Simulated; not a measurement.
Consider MgTe in the zinc blende structure (space group F-43m, No. 216; a = 6.509 Å). Axes: x, y, z lie along the cube axes.

Computed with PBE/PAW, no spin-orbit coupling.

Before the change:

| Quantity | Result |
|---|---|
| Band gap | 2.33 eV |

Modification: uniaxial strain ε_zz = +0.50 %, all other strain components held at zero; the atoms relax in the strained cell.

Question: What happens to the band gap and energy relative to the base?

Answer: The band gap shrinks by 0.03 eV (2.33 eV → 2.30 eV); the energy stays essentially unchanged.

With Te present, leaving out spin-orbit coupling can change the band edges. Stability against distortions was not tested.
